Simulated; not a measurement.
InPd: response to strain

Base system: InPd in the CsCl type structure (space group Pm-3m, No. 221; relaxed with 0.1 eV smearing).

```
InPd
1.0
    3.30629     0.00000     0.00000
    0.00000     3.30629     0.00000
    0.00000     0.00000     3.30629
In Pd
1 1
Direct
  0.50000   0.50000   0.50000
  0.00000   0.00000   0.00000
```

Cartesian axes are those of the cell as printed.

Strains are applied to the cell and any free atomic positions relax.

Computed with PBE (plane waves to 420 eV, PAW, scalar-relativistic without spin-orbit coupling).

Notes on the quantities. energy relative to the base: free energy F; pressure: mean of the normal stresses, compression positive.

```
case                         shortest interatomic distance  energy relative to the base  pressure
---------------------------  -----------------------------  ---------------------------  --------
base                                              286.3 pm                   0 meV/atom   0.0 GPa
tensor shear ε_xy = +1.43 %                       283.6 pm                +2.0 meV/atom   0.1 GPa
tensor shear ε_xy = +2.00 %                       282.5 pm                +3.9 meV/atom   0.3 GPa
tensor shear ε_xy = +0.57 %                            [?]                          [?]   0.0 GPa
tensor shear ε_xy = +1.71 %                       283.1 pm                +2.8 meV/atom   0.2 GPa
tensor shear ε_xy = +1.14 %                       284.2 pm                +1.3 meV/atom   0.1 GPa
tensor shear ε_xy = +0.29 %                       285.8 pm                +0.1 meV/atom   0.0 GPa
tensor shear ε_xy = +0.86 %                       284.7 pm                +0.7 meV/atom   0.0 GPa
```

Problem. What belongs in the blanks?

Solution. 
- tensor shear ε_xy = +0.57 %, shortest interatomic distance: 285.2 pm
- tensor shear ε_xy = +0.57 %, energy relative to the base: +0.3 meV/atom

Whether these cells are dynamically stable was not tested. The final runs are not spin-polarised.

The program is a code for electronic structure.
